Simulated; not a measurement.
Base system: LaSb in the rock salt structure (space group Fm-3m, No. 225; a = 6.452 Å; relaxed with 0.1 eV smearing). Axes: x, y, z lie along the cube axes.

Structures relaxed with PBEsol, scalar-relativistic without spin-orbit coupling.

Base:

Simulated powder pattern, Cu Kα1, λ = 1.54056 Å (kinematic, ideal powder, no thermal factors, no anomalous dispersion; the 10 strongest lines at most, above 2 %, up to 2θ = 90°):

```
2θ (°)  I/Imax (%)    hkl
------  ----------  -----
27.63          100  (200)
39.47           77  (220)
48.86           27  (222)
57.05           13  (400)
64.54           35  (420)
71.59           26  (422)
84.96          8.4  (440)
```

Now apply this change: a pure shear with ε_xy = ε_yx = -0.0258; the atoms relax in the strained cell.

After the change:

Simulated powder pattern, Cu Kα1, λ = 1.54056 Å (kinematic, ideal powder, no thermal factors, no anomalous dispersion; the 10 strongest lines at most, above 2 %, up to 2θ = 90°):

```
2θ (°)  I/Imax (%)       hkl
------  ----------  --------
27.63           50     (002)
27.66          100     (200)
38.44           21  (2 -2 0)
39.49           77     (202)
40.56           18     (220)
47.99           22  (2 -2 2)
49.78           20     (222)
64.56           18     (204)
64.60           18     (402)
70.23           14  (4 -2 2)
```

The indices refer to the base's conventional cell; one index is shown for lines that coincide. The space group is now Immm (No. 71).

Whether these cells are dynamically stable was not tested. The final runs are not spin-polarised.
